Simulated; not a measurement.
The parent structure is an ordered model of ZnInGaO$_{4}$ (space group R3m, No. 160), with Ga and Zn on separate sites; in the real crystal they are mixed on one site.

```yaml
crystal:
  lattice:
    - [1.65535, 0.95571, 8.58736]
    - [-1.65535, 0.95571, 8.58736]
    - [0.00000, -1.91143, 8.58736]
  atoms:
    - { symbol: In, position: [0.99693, 0.99693, 0.99693] }
    - { symbol: Ga, position: [0.21290, 0.21290, 0.21290] }
    - { symbol: Zn, position: [0.78126, 0.78126, 0.78126] }
    - { symbol: O, position: [0.13651, 0.13651, 0.13651] }
    - { symbol: O, position: [0.87897, 0.87897, 0.87897] }
    - { symbol: O, position: [0.28863, 0.28863, 0.28863] }
    - { symbol: O, position: [0.70480, 0.70480, 0.70480] }
```

Cartesian axes are those of the cell as printed.

All numbers come from r2SCAN/PAW, without spin-orbit coupling.

For the base:

- Valence-band top at Γ = 0.00, 0.00, -0.60 eV
- Shortest interatomic distance = 1.911 Å
- Gap character = direct at Γ

The change: the cell is stretched by 1.02 % along y with no lateral relaxation, atoms relaxed at fixed cell.

**Question.** How does this affect the energy relative to the base?

**Answer.** The energy rises by 1.0 meV/atom.

**Question.** What does the calculation give for the valence-band top at Γ after the change?

**Answer.** The valence-band top at Γ (three highest levels, from the VBM) goes from 0.00, 0.00, -0.60 eV to 0.00, -0.03, -0.59 eV.

**Question.** Estimate the effect on the shortest interatomic distance.

**Answer.** The shortest interatomic distance rises by 0.009 Å, from 1.911 Å to 1.920 Å.

**Question.** Predict the new gap character.

**Answer.** The gap character remains direct at Γ.

**Question.** What does the calculation give for the stress after the change?

**Answer.** The stress (xx, yy, zz, yz, xz, xy; compression positive) is (-1.45, -2.67, -1.30, -0.09, 0.00, 0.00) GPa.

The cells carry an imposed strain or load. Whether these cells are dynamically stable was not tested. Labels are those of the standard path for the cell's own space group.
